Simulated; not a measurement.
Take PtSe₂ in the CdI2 type structure (space group P-3m1, No. 164; layered; relaxed with 0.1 eV smearing) as the base.

```
CELL_PARAMETERS angstrom
      3.73853     0.00000     0.00000
     -1.86927     3.23766     0.00000
      0.00000     0.00000     4.63504
ATOMIC_POSITIONS crystal
  Pt 0.00000 0.00000 0.00000
  Se 0.33333 0.66667 0.27201
  Se 0.66667 0.33333 0.72799
```

Cartesian axes are those of the cell as printed.

The values are results of DFT with PBEsol-D3(BJ), PAW potentials and a 420 eV plane-wave cutoff, no spin-orbit coupling, not measurements.

Now apply this change: an isotropic linear strain of +1.50 %; the atoms relax in the strained cell.

Problem. Predict the stress tensor and what it implies for the stiffness.

Solution. Stress of the strained cell less that of the base (GPa, compression positive):
```
   -4.7     0.0     0.0
    0.0    -4.7     0.0
    0.0     0.0    -2.6
```

Then B = −ΔP/(ΔV/V₀) with ΔV/V₀ = 0.0457 gives secant stiffness values (nonlinear terms included at this strain): B (at held cell shape, above the free-shape value) ≈ 87 GPa.

As a check, the harmonic strain energy −½ V₀ Δσ:ε is 10 meV/atom; the computed energy rise is 11 meV/atom.

No phonon test of stability was made. All final runs are without spin polarisation.
